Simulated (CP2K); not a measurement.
# A short supercell ladder for a single layer of MoS2 in vacuum (P-6m2, 3 atoms in the cell)

```
MoS2
1.0
    3.16821     0.00000     0.00000
   -1.58411     2.74375     0.00000
    0.00000     0.00000    17.24793
Mo S
1 2
Direct
  0.00000   0.00000   0.00000
  0.33333   0.66667   0.08949
  0.33333   0.66667   0.91051
```

Base method: LDA (Pade form), GPW, DZVP-MOLOPT-SR-GTH basis, GTH-PADE potentials (GTH_POTENTIALS) in CP2K.

Base settings: CUTOFF = 500 Ry; REL_CUTOFF = 50 Ry; SMEAR/METHOD = FERMI_DIRAC; ELECTRONIC_TEMPERATURE = 232.09 K; KPOINTS/SCHEME = MACDONALD 4 4 1 0.125 0.125 0; XC_FUNCTIONAL = PADE; Mo/BASIS_SET = DZVP-MOLOPT-SR-GTH; Mo/POTENTIAL = GTH-PADE-q14; S/BASIS_SET = DZVP-MOLOPT-SR-GTH; S/POTENTIAL = GTH-PADE-q6.

Core times come from one kind of shared machine, to one figure; runs under 30 s give none.

**The size of the supercell around a displaced atom**

On MoS₂ (P-6m2, 6 atoms in the cell), and larger cells.

Steps: 2 x 1 x 1 supercell, one Mo atom moved by 0.02 angstrom along z; 2 x 2 x 1 supercell, one Mo atom moved by 0.02 angstrom along z; 2 x 2 x 2 supercell, with the same move. The mesh is thinned in proportion in the plane.

Only quantities that move along the ladder and can be compared are tabulated.

| atoms | largest change of a force by the displacement (eV/Å) | core time / last (rough) |
|---|---|---|
| 6 | 0.5798 | 0.3 |
| 12 | 0.5558 | 0.5 |
| 24 | 0.5558 | 1 |

Widening the cell in the plane, from 6 to 12 atoms, lowers the value by 0.024 eV/Å. The step to 24 atoms only doubles the cell across the vacuum, which adds a second, distant layer. Its equal value therefore doesn't show that 12 atoms are enough: that takes larger cells in the plane.

On the base run: the starting cell comes from a database of computed structures (which also holds hypothetical and non-ambient phases and stackings), without a prior relaxation at this level. Its lattice was rescaled by up to half a per cent. Spin polarisation is off. Values carry the incompleteness of an atom-centred basis.

Geometry of the run shown, against that cell: 2 x 2 x 2 supercell, one Mo atom moved by 0.02 angstrom along z.
